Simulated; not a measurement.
Take Ba in the bcc (W type) structure (space group Im-3m, No. 229; a = 5.024 Å; relaxed with 0.1 eV smearing) as the base. Axes: x, y, z lie along the cube axes.

Computed with PBE/PAW, no spin-orbit coupling.

One thing is altered: the cell is scaled by 0.9850 in all directions; the atoms relax in the strained cell.

Question: Predict the stress tensor and what it implies for the stiffness.

Answer: Stress of the strained cell less that of the base (GPa, compression positive):
```
    0.4     0.0     0.0
    0.0     0.4     0.0
    0.0     0.0     0.4
```

Then B = −ΔP/(ΔV/V₀) with ΔV/V₀ = -0.0443 gives secant stiffness values (nonlinear terms included at this strain): B ≈ 9.4 GPa.

Stability against distortions was not tested.
